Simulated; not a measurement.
**The (113) surface of silicon, 1 pair of surface atoms bonded, B on one of 4 atoms under the surface, H on every dangling bond (bottom of the slab: built like the top, H on every dangling bond, free)**

The numbers are results of PBE (plane waves to 420 eV, PAW), not measurements.

Model: 44-atom slab, 16.3 Å thick at the start with caps and adatoms, 4x5x1 mesh, Fermi-Dirac 0.025 eV, dipole correction, 4 atoms held, the rest relaxed; no symmetry held; spin-polarised, no spin-orbit, no U. The slab shows no gap on its mesh. The starting moment vanished. It is one candidate, not shown to be the stable structure of the face.

| Item | Result |
|---|---|
| work function of the top face | 5.42 eV |
| energy released by relaxation | 2.26 eV |
| cost | around 40 core-minutes (rough) |
